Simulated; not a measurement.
The parent structure is CaSe in the rock salt structure (space group Fm-3m, No. 225; a = 5.9579 Å). Axes: x, y, z lie along the cube axes.

Method: PBE, no SOC.

For the base:

| Item | Value |
|---|---|
| Band gap | 2.08 eV |

Perturbation: a pure shear with ε_xy = ε_yx = 0.0200; the atoms relax in the strained cell.

Problem. Predict the new stress.

Solution. The stress (xx, yy, zz, yz, xz, xy; compression positive) comes out as (0.03, 0.03, -0.03, 0.00, 0.00, -1.08) GPa.

Problem. Predict the new band gap.

Solution. The band gap shrinks by 0.125 eV, from 2.08 eV to 1.96 eV.

Problem. How does this affect the energy relative to the base?

Solution. The energy rises by 3.6 meV/atom.

Stability against distortions was not tested.
